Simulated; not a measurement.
Si (Fd-3m) under hydrostatic pressure: electron mobility at 300 K along z by PBEsol, finite-displacement electron-phonon coupling, linearised Boltzmann equation (plane waves, PAW, scalar-relativistic). The unloaded cell, whose axes the loads refer to:

```cif
data_Si2
_chemical_formula_sum 'Si2'
_space_group_name_H-M_alt 'P 1'
_space_group_IT_number 1
_cell_length_a 3.84221
_cell_length_b 3.84221
_cell_length_c 3.84221
_cell_angle_alpha 60.000
_cell_angle_beta 60.000
_cell_angle_gamma 60.000
loop_
_space_group_symop_operation_xyz
  'x, y, z'
loop_
_atom_site_label
_atom_site_type_symbol
_atom_site_fract_x
_atom_site_fract_y
_atom_site_fract_z
_atom_site_occupancy
Si1 Si 0.00000 0.00000 0.00000 1
Si2 Si 0.25000 0.25000 0.25000 1
```

| hydrostatic pressure (GPa) | volume per atom (Å³) | electron mobility at 300 K along z (cm²/(V·s)) |
|---|---|---|
| -5 | 21.31 | 1260 |
| -3 | 20.76 | ? |
| 0 | 20.05 | 1470 |
| 2 | 19.65 | 1540 |
| 4 | 19.28 | 1590 |
| 6 | 18.95 | 1640 |
| 9 | 18.49 | 1700 |

Question: Fit a straight line to ln(electron mobility at 300 K along z) against the load over the rows given, and predict the row at -3 GPa.

Answer: The means are x̄ = 2.667 GPa and ȳ = 7.3306; Σ(x − x̄)(y − ȳ) = 2.541 and Σ(x − x̄)² = 119.3, so the slope is 2.13 % per GPa, and the rows given lie within 2.9 % of the line. At -3 GPa the line gives 1350 cm²/(V·s); the calculation gives 1350 cm²/(V·s), 0.21 % from it.

Dilute carriers scattered by harmonic phonons alone; a coarser fine mesh moves the values by up to 2 %. Spin-orbit coupling is left out. Stresses and pressures are the targets of the relaxation. The structure type is held at every load. Geometry: relaxed with this functional, without spin-orbit coupling.
